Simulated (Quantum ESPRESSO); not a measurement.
## Input and output of a self-consistent single point for Ag₃Sb (Pmm2, 4 atoms in the cell) (Quantum ESPRESSO)

Level of theory: PBEsol, PSlibrary PAW (PBE) pseudopotentials (plane waves; Quantum ESPRESSO).

Input:

```fortran
&control
    calculation = 'scf',
    prefix = 'pwscf',
    outdir = './out',
    pseudo_dir = './',
    tprnfor = .true.,
    tstress = .true.,
/
&system
    ibrav = 0,
    nat = 4,
    ntyp = 2,
    ecutwfc = 50,
    ecutrho = 300,
    occupations = 'smearing',
    smearing = 'fd',
    degauss = 0.0073499,
    input_dft = 'pbesol',
/
&electrons
    conv_thr = 1.0d-10,
/
ATOMIC_SPECIES
Sb   121.7600  Sb.pbe-n-kjpaw_psl.1.0.0.UPF
Ag   107.8682  Ag.pbe-n-kjpaw_psl.1.0.0.UPF
ATOMIC_POSITIONS crystal
Sb    0.0000000000    0.0000000000    0.9751200000
Ag    0.5000000000    0.0000000000    0.5000000000
Ag    0.0000000000    0.5000000000    0.6480800000
Ag    0.5000000000    0.5000000000    0.1601600000
K_POINTS automatic
7 5 5  1 1 1
CELL_PARAMETERS angstrom
   3.0080000000     0.0000000000     0.0000000000
   0.0000000000     4.8280000000     0.0000000000
   0.0000000000     0.0000000000     5.2140000000
```

Log, with long lists cut:

```
     file Sb.pbe-n-kjpaw_psl.1.0.0.UPF: wavefunction(s)  5S renormalized
     file Ag.pbe-n-kjpaw_psl.1.0.0.UPF: wavefunction(s)  5S 5P renormalized

     Message from routine setup:
     using ibrav=0 with symmetry is DISCOURAGED, use correct ibrav instead
     G-vector sticks info
     --------------------
     sticks:   dense  smooth     PW     G-vecs:    dense   smooth      PW
     Sum        1241     825    249                44883    24421    4073

     bravais-lattice index     =            0
     lattice parameter (alat)  =       5.6843  a.u.
     unit-cell volume          =     510.9904 (a.u.)^3
     number of atoms/cell      =            4
     number of atomic types    =            2
     number of electrons       =        38.00
     number of Kohn-Sham states=           23
     kinetic-energy cutoff     =      50.0000  Ry
     charge density cutoff     =     300.0000  Ry
     scf convergence threshold =      1.0E-10
     mixing beta               =       0.7000
     number of iterations used =            8  plain     mixing
     Exchange-correlation= PBESOL
                           (   1   4  10   8   0   0   0)

     crystal axes: (cart. coord. in units of alat)
               a(1) = (   1.000000   0.000000   0.000000 )
               a(2) = (   0.000000   1.605053   0.000000 )
               a(3) = (   0.000000   0.000000   1.733378 )

     reciprocal axes: (cart. coord. in units 2 pi/alat)
               b(1) = (  1.000000  0.000000  0.000000 )
               b(2) = (  0.000000  0.623032  0.000000 )
               b(3) = (  0.000000  0.000000  0.576908 )

     ./Sb.pbe-n-kjpaw_psl.1.0.0.UPF
     Pseudo is Projector augmented-wave + core cor, Zval =  5.0
     Shape of augmentation charge: PSQ
     Using radial grid of 1243 points,  6 beta functions with:
     Q(r) pseudized with 0 coefficients

     ./Ag.pbe-n-kjpaw_psl.1.0.0.UPF
     Pseudo is Projector augmented-wave + core cor, Zval = 11.0
     Shape of augmentation charge: PSQ
     Using radial grid of 1237 points,  6 beta functions with:
     Q(r) pseudized with 0 coefficients

     atomic species   valence    mass     pseudopotential
     Sb                5.00   121.76000     Sb( 1.00)
     Ag               11.00   107.86820     Ag( 1.00)

      4 Sym. Ops. (no inversion) found

   Cartesian axes

     site n.     atom                  positions (alat units)
         1        Sb     tau(   1) = (   0.0000000   0.0000000   1.6902512  )
         2        Ag     tau(   2) = (   0.5000000   0.0000000   0.8666888  )
         3        Ag     tau(   3) = (   0.0000000   0.8025266   1.1233674  )
         4        Ag     tau(   4) = (   0.5000000   0.8025266   0.2776178  )

     number of k points=    36  Fermi-Dirac smearing, width (Ry)=  0.0073
                       cart. coord. in units 2pi/alat
        k(    1) = (   0.0714286   0.0623032   0.0576908), wk =   0.0914286
        k(    2) = (   0.0714286   0.0623032   0.1730725), wk =   0.0914286
        k(    3) = (   0.0714286   0.0623032  -0.2884542), wk =   0.0457143
   [... 33 lines left out ...]

     Dense  grid:    44883 G-vectors     FFT dimensions: (  32,  54,  60)

     Smooth grid:    24421 G-vectors     FFT dimensions: (  25,  45,  45)

     Initial potential from superposition of free atoms

     starting charge      37.9982, renormalised to      38.0000

     Self-consistent Calculation

     iteration #  1     ecut=    50.00 Ry     beta= 0.70
     Davidson diagonalization with overlap
     ethr =  1.00E-02,  avg # of iterations =  3.8

     Threshold (ethr) on eigenvalues was too large:
     Diagonalizing with lowered threshold

     Davidson diagonalization with overlap
     ethr =  5.79E-05,  avg # of iterations =  8.5

     total energy              =   -1392.91761238 Ry
     estimated scf accuracy    <       0.03192525 Ry

     iteration #  2     ecut=    50.00 Ry     beta= 0.70
     Davidson diagonalization with overlap
     ethr =  8.40E-05,  avg # of iterations =  2.3

     total energy              =   -1392.92481436 Ry
     estimated scf accuracy    <       0.01663932 Ry

     iteration #  3     ecut=    50.00 Ry     beta= 0.70
     Davidson diagonalization with overlap
     ethr =  4.38E-05,  avg # of iterations =  2.0

     total energy              =   -1392.92871266 Ry
     estimated scf accuracy    <       0.00155552 Ry

   [... 6 blocks of this kind left out ...]

     iteration # 10     ecut=    50.00 Ry     beta= 0.70
     Davidson diagonalization with overlap
     ethr =  2.44E-11,  avg # of iterations =  2.0

     total energy              =   -1392.92922237 Ry
     estimated scf accuracy    <          8.5E-10 Ry

     iteration # 11     ecut=    50.00 Ry     beta= 0.70
     Davidson diagonalization with overlap
     ethr =  2.25E-12,  avg # of iterations =  3.5

     End of self-consistent calculation

          k = 0.0714 0.0623 0.0577 (  3054 PWs)   bands (ev):

    -0.2727   5.2778   5.5794   5.7202   5.8916   6.4656   6.7893   6.8733
     6.9812   7.1067   7.1875   7.3829   7.4638   7.6344   8.1106   8.1960
     8.5843   8.8181  10.2660  12.3308  14.5053  15.4252  16.1325

          k = 0.0714 0.0623 0.1731 (  3053 PWs)   bands (ev):

    -0.0908   4.8167   5.5826   5.7961   6.0256   6.3312   6.6488   6.8362
     6.9110   7.0705   7.2406   7.3016   7.3997   7.5407   7.6741   8.2042
     8.3128   9.3874  11.6905  12.2560  13.8731  15.5870  15.8701

   [... 34 blocks of this kind left out ...]

     the Fermi energy is    11.8140 ev

!    total energy              =   -1392.92922237 Ry
     estimated scf accuracy    <          1.1E-11 Ry
     smearing contrib. (-TS)   =      -0.00296683 Ry
     internal energy E=F+TS    =   -1392.92625553 Ry

     The total energy is F=E-TS. E is the sum of the following terms:
     one-electron contribution =     -18.53701056 Ry
     hartree contribution      =      57.44275552 Ry
     xc contribution           =     -78.58962599 Ry
     ewald contribution        =    -212.95413598 Ry
     one-center paw contrib.   =   -1140.28823852 Ry

     convergence has been achieved in  11 iterations

     Forces acting on atoms (cartesian axes, Ry/au):

     atom    1 type  1   force =     0.00000000    0.00000000    0.01431326
     atom    2 type  2   force =     0.00000000    0.00000000   -0.01644524
     atom    3 type  2   force =     0.00000000    0.00000000   -0.00656753
     atom    4 type  2   force =     0.00000000    0.00000000    0.00869951

     Total force =     0.024375     Total SCF correction =     0.000013

          total   stress  (Ry/bohr**3)                   (kbar)     P=      -16.90
   0.00000003   0.00000000   0.00000000            0.00        0.00        0.00
   0.00000000  -0.00019100   0.00000000            0.00      -28.10        0.00
   0.00000000   0.00000000  -0.00015363            0.00        0.00      -22.60

   JOB DONE.
```

The run converged in 11 iterations.

The starting cell comes from a database of published, mostly measured structures (it also holds non-ambient and calculated ones), without a prior relaxation at this level. The run gives no clean gap (levels at the Fermi energy touch, overlap or are partly filled at this smearing), which alone does not show that the compound is a metal.

Cost on one core of a shared machine: roughly 60 s.
